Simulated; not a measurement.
# MoS2 under a change: Mo vacancy

Take a 21-atom supercell of MoS2 in the 3R-MoS2 type structure (space group R3m, No. 160; a = 3.1156 Å, c = 17.3564 Å (hexagonal axes); layered, stacked along the Cartesian z axis) at its relaxed geometry as the base.

Modification: one Mo atom is removed, atoms relaxed at fixed cell, starting from a slightly rattled geometry.

Level of theory: plane-wave PAW DFT at the PBEsol-D3(BJ) level (unnamed code 420 eV), without spin-orbit coupling. Γ-centred 4×4×4 mesh, Fermi–Dirac width 0.01 eV.

| quantity | base | changed | shift |
|---|---|---|---|
| pressure | 0.0 GPa | -1.3 GPa | -1.3 GPa |
| gap of the supercell, read on this coarse mesh (the base crystal has 0.50 eV on a denser one) | 0.59 eV | zero | – |
| largest displacement of a host atom from its site in the perfect cell | – | 0.05 Å | – |
| mean distance from the defect site to its nearest host atoms | 2.38 Å | 2.38 Å | 0.00 Å |

Cost of the whole job for the changed cell (relaxation, final SCF and bands): very roughly 19 core-minutes.

In so small a cell the defect repeats every few ångströms: this is an ordered compound, not a dilute defect. Starting moments died away, wholly or in part, for Mo vacancy; another magnetic solution may exist. Gaps under 0.05 eV, about the width of the smearing, are given as zero. The defect cell is spin-polarised and ends with 0.0 μB.
